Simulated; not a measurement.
Input of the mobility step, the program with PBE, finite-displacement electron-phonon coupling, linearised Boltzmann equation, Si (Fd-3m). Condition of this run: hydrostatic pressure 4 GPa (the target of the relaxation).

Input:
```
crystal:
  lattice:
    - [0.0, 2.6978603937, 2.6978603937]
    - [2.6978603937, 0.0, 2.6978603937]
    - [2.6978603937, 2.6978603937, 0.0]
  atoms:
    - { symbol: Si, position: [0.0, 0.0, 0.0] }
    - { symbol: Si, position: [0.25, 0.25, 0.25] }
kpoints:
  mp_grid: { grid: [8, 8, 8] }
hamiltonian:
  xc: pbe
  pseudopotentials: { kind: paw }
scf:
  occupations: { method: fixed }
phonons:
  supercell: [4, 4, 4]
  carrier_mobility: { temperatures: [150, 200, 250, 300, 350, 400, 500, 600] }
```

An excerpt of its output:

```
--- Carrier mobility (electrons): potentials and phonons of a 4×4×4 supercell ---
  scattering by the run's harmonic phonons alone; scattering by impurities, by other carriers and their screening is left out, and so is spin–orbit coupling
  band edge at 6.9704 eV
  valley at (0.0000 0.4216 0.4216), 6 points alike, 0.00 meV above the edge
  a displaced site's charge and quadrupole, each over the dielectric constant: up to 0.000 e and 0.530 e·Å; the charges' sum missed by 0.099 e
  the run chose the mesh 102×102×102 (1.5 steps from a valley's bottom to the thermal energy of 150 K, as the couplings on a denser one leave too little of the memory); type phonons.carrier_mobility.mesh for another
  mobility, cm²/(V·s), of a tensor a third of its trace; what the velocities' spread within the cells of the mesh adds; mean energy transported, in kT; Lorenz number, in (k/e)²:
           mesh  steps/k_T     T (K)         cm⁻³     solution         MRTA        SERTA  in cells    energy    Lorenz
    102×102×102       1.51    150.00          few     6.9314e3     6.9035e3     6.6512e3    7.48 %     1.811     1.383
    102×102×102       1.74    200.00          few     3.7250e3     3.7137e3     3.5931e3    5.70 %     1.737     1.250
    102×102×102       1.95    250.00          few     2.2482e3     2.2430e3     2.1788e3    4.68 %     1.684     1.224
    102×102×102       2.13    300.00          few     1.4799e3     1.4773e3     1.4396e3    4.02 %     1.649     1.241
    102×102×102       2.30    350.00          few     1.0389e3     1.0373e3     1.0135e3    3.54 %     1.626     1.274
    102×102×102       2.46    400.00          few     7.6506e2     7.6413e2     7.4815e2    3.19 %     1.612     1.312
    102×102×102       2.75    500.00          few     4.5990e2     4.5948e2     4.5135e2    2.70 %     1.598     1.395
    102×102×102       3.01    600.00          few     3.0422e2     3.0399e2     2.9937e2    2.35 %     1.599     1.478
       51×51×51       0.75    150.00          few     7.2559e3     7.2275e3     7.1608e3   28.46 %     1.762     1.373
       51×51×51       0.87    200.00          few     3.8175e3     3.8061e3     3.7650e3   22.43 %     1.708     1.252
       51×51×51       0.97    250.00          few     2.2800e3     2.2747e3     2.2501e3   18.68 %     1.667     1.227
       51×51×51       1.07    300.00          few     1.4928e3     1.4901e3     1.4745e3   16.13 %     1.638     1.244
       51×51×51       1.15    350.00          few     1.0448e3     1.0433e3     1.0329e3   14.28 %     1.619     1.276
       51×51×51       1.23    400.00          few     7.6807e2     7.6710e2     7.5983e2   12.88 %     1.606     1.313
       51×51×51       1.38    500.00          few     4.6082e2     4.6038e2     4.5645e2   10.87 %     1.595     1.395
       51×51×51       1.51    600.00          few     3.0456e2     3.0432e2     3.0202e2    9.50 %     1.596     1.478
  SERTA leaves out what is scattered into a state
  not converged in the mesh: from the mesh of half the divisions the mobility moves by up to 4.68 %; 7.5 % of it stand in the velocities' spread within the cells; MRTA moves by up to 4.69 %
  the changes of the potential over all sites missed a rigid shift's by 0.01 % (the site terms' by 0.13 %)
  the long waves of the potentials, up to 0.504 1/Å, are read off 3 elongated supercells
  the phonons are corrected at the wavevectors of the elongated supercells: the repeat alone misses a frequency there by up to 8.68 %, and what leaves one of them out by up to 5.81 %
```

Scattering by harmonic phonons alone: no impurities, screening or carrier-carrier scattering, bands fixed at 0 K. From a coarser fine mesh the values given move by up to 5 %. The mesh was bound by memory.
